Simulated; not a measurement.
Functionals compared on F on monolayer 1H MoS2, one in a 3x3 cell, started at the site 'over Mo at depth 1.6 Å', in the program (plane waves, PAW). The structure was relaxed with PBE, in which F left its starting site and ended bound to one S atom, 1.85 Å away; the other rows are single points on it, each with its references at the same level. Cutoff 420 eV (500 eV for r2SCAN). The points keep PBE's geometry, so the relaxation of a polaron and the settling of charge on one site are left out. All four functionals used the mesh 2x2x1.

Model: 28-atom slab, 2x2x1 mesh, Fermi-Dirac 0.01 eV, dipole correction, 1 atoms held, the rest relaxed; no symmetry held; spin-polarised, ending with about 1.0 μB a cell; orders that need a larger cell were not tried, no spin-orbit, no U, no dispersion correction. These notes are the PBE run's. r2SCAN: The program's check for a lower electronic state was not made. HSE06: The program's check for a lower electronic state was not made. Adsorption energies are against ½ F2(g). A negative adsorption energy means that the adsorbate is more stable on the surface than in its reference.

```json
[
 {"functional": "PBE", "adsorption energy (eV)": "-0.47", "magnetic moment of the cell (μB)": "1.00"},
 {"functional": "RPBE", "adsorption energy (eV)": "-0.35", "magnetic moment of the cell (μB)": "1.00"},
 {"functional": "r2SCAN", "adsorption energy (eV)": "-0.45", "magnetic moment of the cell (μB)": "1.00"},
 {"functional": "HSE06", "adsorption energy (eV)": "-0.27", "magnetic moment of the cell (μB)": "1.00"}
]
```

The program is a first-principles code.
